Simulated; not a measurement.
# How far PBE and r2SCAN part for Ir, uniaxial stress, 8 GPa tension along x

Base system: Ir in the fcc (Cu type) structure (space group Fm-3m, No. 225; a = 3.871 Å; relaxed with 0.1 eV smearing). Axes: x, y, z lie along the cube axes.

(Cell as relaxed with PBE.)

Levels (PAW, earlier PAW set): PBE (420 eV, no spin-orbit coupling); r2SCAN (500 eV, no spin-orbit coupling).

Each level relaxes its own structure.

```tsv
base	PBE	r2SCAN
volume per atom	14.50 Å³	14.22 Å³
lattice parameter a	387.1 pm	384.6 pm
band gap	zero	zero
```

Now apply this change: uniaxial stress, 8 GPa tension along x; all other stress components relax to zero.

```csv
quantity,PBE,r2SCAN
shortest interatomic distance,272.4 pm,…
secant Young's modulus along x,440 GPa,…
energy relative to the base (free energy F),+6.6 meV/atom,…
```

Task: Predict the r2SCAN column.

Result: 
- shortest interatomic distance, r2SCAN: 270.7 pm
- secant Young's modulus along x, r2SCAN: 480 GPa
- energy relative to the base (free energy F), r2SCAN: +5.9 meV/atom

PBE's shortest interatomic distance lies 1.7 pm above r2SCAN's (0.6 %); PBE's secant Young's modulus along x lies 39.0 GPa below r2SCAN's; PBE's energy relative to the base lies 0.7 meV/atom above r2SCAN's. Neither level is exact; r2SCAN is the comparison here, not a measurement.

Load acts through the strain it causes; cell and atoms are relaxed under it. Stability under load was not tested beyond the relaxation. The final runs are not spin-polarised.
